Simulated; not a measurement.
Worked example: self-consistent single point of ZrO₂ (P2_1/c, 24 atoms in the cell) in the unnamed code.

Level of theory: PBE, PAW files (plane waves; the unnamed code).

The change in words: 2 x 1 x 1 supercell, mesh divided and rounded up; kpoints.mp_grid.grid: 3 3 3 → 2 3 3. Reference geometry:
```yaml
crystal:
  lattice:
    - [5.09730, 0.00000, 0.00000]
    - [0.00000, 5.17060, 0.00000]
    - [-0.86425, 0.00000, 5.19974]
  atoms:
    - { symbol: Zr, position: [0.72369, 0.95785, 0.79040] }
    - { symbol: Zr, position: [0.27631, 0.04215, 0.20960] }
    - { symbol: Zr, position: [0.27631, 0.45785, 0.70960] }
    - { symbol: Zr, position: [0.72369, 0.54215, 0.29040] }
    - { symbol: O, position: [0.06921, 0.16629, 0.84383] }
    - { symbol: O, position: [0.93079, 0.83371, 0.15617] }
    - { symbol: O, position: [0.93079, 0.66629, 0.65617] }
    - { symbol: O, position: [0.06921, 0.33371, 0.34383] }
    - { symbol: O, position: [0.55070, 0.25742, 0.02140] }
    - { symbol: O, position: [0.44930, 0.74258, 0.97860] }
    - { symbol: O, position: [0.44930, 0.75742, 0.47860] }
    - { symbol: O, position: [0.55070, 0.24258, 0.52140] }
```

Reference input (self-consistent single point, DFT, PBE, plane waves, PAW files): kpoints.mp_grid.grid = 3 3 3; hamiltonian.xc = pbe; hamiltonian.pseudopotentials = {kind: paw} (the program's default PAW files); scf.occupations.method = fixed. This run's input differs from it in these lines:

Unnamed-code input:
```diff
@@ -2,3 +2,3 @@
   lattice:
-    - [5.097296, 0.000000, 0.000000]
+    - [10.194592, 0.000000, 0.000000]
     - [0.000000, 5.170601, 0.000000]
@@ -7,16 +7,28 @@
     - { symbol: Zr, position_ang: [3.005757, 4.952660, 4.109874] }
+    - { symbol: Zr, position_ang: [8.103053, 4.952660, 4.109874] }
     - { symbol: Zr, position_ang: [1.227287, 0.217941, 1.089865] }
+    - { symbol: Zr, position_ang: [6.324583, 0.217941, 1.089865] }
     - { symbol: Zr, position_ang: [0.795161, 2.367360, 3.689735] }
+    - { symbol: Zr, position_ang: [5.892457, 2.367360, 3.689735] }
     - { symbol: Zr, position_ang: [3.437883, 2.803241, 1.510004] }
+    - { symbol: Zr, position_ang: [8.535179, 2.803241, 1.510004] }
     - { symbol: O, position_ang: [-0.376498, 0.859819, 4.387696] }
+    - { symbol: O, position_ang: [4.720798, 0.859819, 4.387696] }
     - { symbol: O, position_ang: [4.609542, 4.310782, 0.812043] }
+    - { symbol: O, position_ang: [9.706838, 4.310782, 0.812043] }
     - { symbol: O, position_ang: [4.177416, 3.445120, 3.411913] }
+    - { symbol: O, position_ang: [9.274712, 3.445120, 3.411913] }
     - { symbol: O, position_ang: [0.055628, 1.725481, 1.787826] }
+    - { symbol: O, position_ang: [5.152924, 1.725481, 1.787826] }
     - { symbol: O, position_ang: [2.788586, 1.331016, 0.111274] }
+    - { symbol: O, position_ang: [7.885882, 1.331016, 0.111274] }
     - { symbol: O, position_ang: [1.444458, 3.839585, 5.088465] }
+    - { symbol: O, position_ang: [6.541754, 3.839585, 5.088465] }
     - { symbol: O, position_ang: [1.876584, 3.916317, 2.488595] }
+    - { symbol: O, position_ang: [6.973880, 3.916317, 2.488595] }
     - { symbol: O, position_ang: [2.356460, 1.254284, 2.711144] }
+    - { symbol: O, position_ang: [7.453756, 1.254284, 2.711144] }
 kpoints:
   mp_grid:
-    grid: [3, 3, 3]
+    grid: [2, 3, 3]
 hamiltonian:
```

The program printed (abridged):

```
SCF iter   1: F=—  HF=-42593.301047 eV  |F-HF|=—  |Δ(HF+E_count)|=         —  Δρ=5.98e-2  dr2=9.74e0  ethr=3.10e-3  ⟨swp⟩=3.6  Hψ=3147  notcnv=0  defer=149
all-band conjugate gradients solve this SCF's bands
preconditioner: auto → Resta (q_TF=auto, 2.571 Å⁻¹)
SCF iter   2: F=—  HF=-42592.232059 eV  |F-HF|=—  |Δ(HF+E_count)|=    1.07e0  Δρ=3.39e-2  dr2=2.63e0  ethr=3.10e-3  ⟨swp⟩=2.0  Hψ=1549  notcnv=0  defer=163
   [... lines left out ...]
SCF iter   6: F=—  HF=-42592.066519 eV  |F-HF|=—  |Δ(HF+E_count)|=   1.31e-3  Δρ=5.42e-4  dr2=7.32e-4  ethr=7.11e-6  ⟨swp⟩=2.0  Hψ=1350  notcnv=0  defer=176
SCF iter   7: F=—  HF=-42592.067505 eV  |F-HF|=—  |Δ(HF+E_count)|=   9.87e-4  Δρ=1.13e-4  dr2=3.04e-5  ethr=3.81e-7  ⟨swp⟩=2.0  Hψ=1334  notcnv=0  defer=175
SCF iter   8: F=—  HF=-42592.067819 eV  |F-HF|=—  |Δ(HF+E_count)|=   3.13e-4  Δρ=2.22e-5  dr2=1.34e-6  ethr=1.58e-8  ⟨swp⟩=2.0  Hψ=1385  notcnv=0  defer=137
SCF iter   9: F=-42592.067821 eV  HF=-42592.067821 eV  |F-HF|=3.21e-8  |Δ(HF+E_count)|=   2.39e-6  Δρ=4.58e-6  dr2=4.85e-8  ethr=5.21e-11  ⟨swp⟩=12.0  Hψ=5793  notcnv=0
SCF 1 converged in 9 iterations: F = -42592.067821 eV  dr2 = 4.85e-8
Free energy (F): -42592.067821 eV
Internal energy: -42592.067821 eV  (E = F + TS)
E sigma→0 (E₀):  -42592.067821 eV
Fermi energy:    10.832900 eV
--- Forces (eV/Å), atoms counted from 1 ---
  atom   1  Zr    -0.20589666     0.04213496    -0.11745955
  atom   2  Zr    -0.20589666     0.04213496    -0.11745955
  atom   3  Zr     0.20589666    -0.04213496     0.11745955
  atom   4  Zr     0.20589666    -0.04213496     0.11745955
  atom   5  Zr     0.20589666     0.04213496     0.11745955
  atom   6  Zr     0.20589666     0.04213496     0.11745955
  atom   7  Zr    -0.20589666    -0.04213496    -0.11745955
  atom   8  Zr    -0.20589666    -0.04213496    -0.11745955
  atom   9  O     -0.04273247    -0.00015923    -0.11607726
   [... lines left out ...]
  atom  24  O      0.15540487     0.01131436    -0.02736352
--- Stress (GPa, compression-positive) ---
       11.968169      -0.000000       0.569379
       -0.000000      11.999576       0.000000
        0.569379       0.000000      11.358983
  P = ⅓ Tr σ = 11.7756 GPa (117.756 kbar)
  The stress holds the Pulay correction. Without it, at fixed plane waves, as pw.x and ABINIT print it: P = 11.3771 GPa
```

The run converged in 9 iterations. Against the reference run the free energy per atom is nearly the same (within 1 meV/atom; the total doubles with the cell), the pressure stays at 11.78 GPa, the largest force stays at 0.241 eV/Å and the gap on the mesh goes from 3.899 to 3.779 eV. The crystal is the same: the doubled cell's mesh samples other k-points, among them one with a lower conduction band, so the change in gap is one of sampling.

The starting cell comes from a database of computed structures (which also holds hypothetical and non-ambient phases and stackings), without a prior relaxation at this level. Its lattice was rescaled by a random factor within 2.5 % of one. With a pressure of about 12 GPa the cell is away from its equilibrium volume at this level. The unnamed code's pressure includes its estimate of the finite-basis (Pulay) stress.
